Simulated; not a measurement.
Take PtS₂ in the CdI2 type structure (space group P-3m1, No. 164; layered; relaxed with 0.1 eV smearing) as the base.

```xyz
3
Lattice="3.5595 0.0000 0.0000 -1.7798 3.0827 0.0000 0.0000 0.0000 4.3823" Properties=species:S:1:pos:R:3 pbc="T T T"
Pt     0.0000     0.0000     0.0000
S      1.7798     1.0276     1.1892
S      0.0000     2.0551     3.1931
```

Cartesian axes are those of the cell as printed.

The values are results of DFT with PBEsol-D3(BJ), PAW potentials and a 420 eV plane-wave cutoff, no spin-orbit coupling, not measurements. At this level the layers draw much closer together than in real PtS₂ and the bands overlap, whereas the real crystal is a semiconductor; the response along z is that of this collapsed structure.

It is then changed as follows: uniaxial stress, 1 GPa tension along z, with the cell and atoms free to relax against it.

Question: How does this affect the energy relative to the base?

Answer: The energy increases by 0.8 meV/atom.

Question: What does the calculation give for the strain response after the change?

Answer: The strain response (xx, yy, zz) amounts to (−0.20, −0.20, +1.55) %.

Beyond what the load breaks, stability against distortions was not tested. All final runs are without spin polarisation.
